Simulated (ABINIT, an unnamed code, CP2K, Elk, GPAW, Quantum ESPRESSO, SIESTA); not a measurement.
**One structure in several programs: a sheet of PtSe2 (3 atoms in the cell)**

Self-consistent single point.

```
PtSe2
1.0
    3.61926     0.00000     0.00000
   -1.80963     3.13437     0.00000
    0.00000     0.00000    16.98204
Pt Se
1 2
Direct
  0.00000   0.00000   0.50000
  0.33333   0.66667   0.58780
  0.66667   0.33333   0.41220
```

All programs got the same cell, k-point mesh and kind of occupations (in the unnamed code's words: kpoints.mp_grid.grid = 9 9 1; scf.occupations.method = gaussian; scf.occupations.width = 0.01 Ry); potentials, basis and cutoffs are each program's usual ones.

```json
[
 {"code": "SIESTA", "model": "GGA PBE, numerical atomic orbitals DZP, PseudoDojo PBE standard norm-conserving potentials (rewritten from UPF to PSML)", "largest force (eV/Å)": "0.615", "gap on the mesh (eV)": "0.895", "k-points": "41", "cutoff": "grid 300 Ry"},
 {"code": "CP2K", "model": "PBE, GPW, DZVP-MOLOPT-SR-GTH basis, GTH-PBE potentials (GTH_POTENTIALS)", "largest force (eV/Å)": "1.064", "gap on the mesh (eV)": "0.885", "k-points": "41", "cutoff": "grid 500 Ry"},
 {"code": "unnamed code", "model": "PBE, PAW files", "largest force (eV/Å)": "1.162", "gap on the mesh (eV)": "0.833", "k-points": "12", "cutoff": "default"},
 {"code": "GPAW", "model": "PBE, GPAW PAW datasets PBE (gpaw-data 1.0.1)", "largest force (eV/Å)": "1.138", "gap on the mesh (eV)": "–", "k-points": "12", "cutoff": "550 eV"},
 {"code": "ABINIT", "model": "PBE, PAW (JTH v2.0 PBE PAW)", "largest force (eV/Å)": "1.110", "gap on the mesh (eV)": "0.804", "k-points": "12", "cutoff": "21 Ha"},
 {"code": "Elk", "model": "PBE, all-electron FP-LAPW, Elk's shipped species files, LAPW+lo basis", "largest force (eV/Å)": "–", "gap on the mesh (eV)": "0.843", "k-points": "12", "cutoff": "rgkmax 7.5"},
 {"code": "Quantum ESPRESSO", "model": "PBE, SSSP 1.1.2 efficiency (PBE) pseudopotentials", "largest force (eV/Å)": "1.173", "gap on the mesh (eV)": "0.830", "k-points": "12", "cutoff": "40 Ry"}
]
```

A dash marks a value that a program does not give, or that is left out as unsure.

No gap is tabulated for GPAW: it is not read from that output, or partly filled or unconverged empty levels leave it unsure.

Gaps are read on the mesh.

The spread over the programs that give each value: largest force within 0.558 eV/Å; gap on the mesh within 0.091 eV.

The starting cell was generated: these elements placed on a structure prototype, without a prior relaxation; it need not be a known phase or ordering of this composition. Its lattice was rescaled in the plane by a random factor within 2.5 % of one. On the unnamed code's run: Spin-orbit coupling is off. In the base run, forces exceed 1 eV/Å.

Problem. Why do the programs differ, and what cannot be compared?

Solution. Differences of this kind can come from the potentials, where these differ, and from what each basis and cutoff leave unconverged. The valence holds different numbers of electrons (SIESTA 50, CP2K 30, the unnamed code 50, GPAW 28, ABINIT 22, Quantum ESPRESSO 28). The zero of total energies and Fermi levels follows the potentials and each program's conventions, so they are not compared here. SIESTA and CP2K use small atom-centred bases, whose incompleteness enters pressures, forces and empty levels differently from a plane-wave cutoff. Elk treats all electrons, but the usual bases taken here (sphere radii, linearisation, local orbitals, empty states) were not tested for convergence, so the values are no reference for the others. The unnamed code's smearing width was typed in Ry to four decimals, so it matches the others to a few per cent. The programs reduce the same mesh by symmetry to different extents, which changes the work and not the result. In the force vectors, SIESTA (by 0.535) and CP2K (by 0.086) lie more than 0.08 eV/Å from the median of the plane-wave programs.

Left out of this page: FLEUR (with a known weakness of the program).

Keys are those of the unnamed code.
